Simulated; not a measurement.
# What x(Ag) = 0.5, 4 atoms, P4/nmm does to Cu

Consider Cu in the fcc (Cu type) structure (space group Fm-3m, No. 225; a = 3.630 Å).

The other end (x = 1) is Ag in the fcc (Cu type) structure (space group Fm-3m, No. 225): 17.85 Å³/atom, gap zero.

Modification: Ag replaces 50.0 % of the Cu, ordered in a cell of 4 atoms (starting symmetry P4/nmm) and fully relaxed.

All numbers come from PBE (plane waves to 420 eV, PAW, no SOC). Γ-centred 16×16×7 mesh, Fermi–Dirac width 0.05 eV, for the changed cell.

```json
[
 {"quantity": "volume per atom", "base": "11.96 Å³", "changed": "14.92 Å³", "shift": "+2.970 Å³"},
 {"quantity": "density", "base": "8.83 g/cm³", "changed": "9.54 g/cm³", "shift": "+0.71 g/cm³"},
 {"quantity": "shortest interatomic distance", "base": "2.567 Å", "changed": "2.510 Å", "shift": "-0.057 Å"},
 {"quantity": "band gap", "base": "zero", "changed": "zero", "shift": "–"},
 {"quantity": "mixing energy (to 0.01 eV only: unlike meshes or grids)", "base": "–", "changed": "+0.06 eV/atom", "shift": "–"},
 {"quantity": "deviation of the volume from the linear (Vegard-type) interpolation", "base": "–", "changed": "+0.2 %", "shift": "–"}
]
```

Each cell is one ordered arrangement of few atoms, which overstates ordering effects compared with a random alloy. No phonon test of stability was made. All final runs are without spin polarisation.

The program is an electronic-structure code.
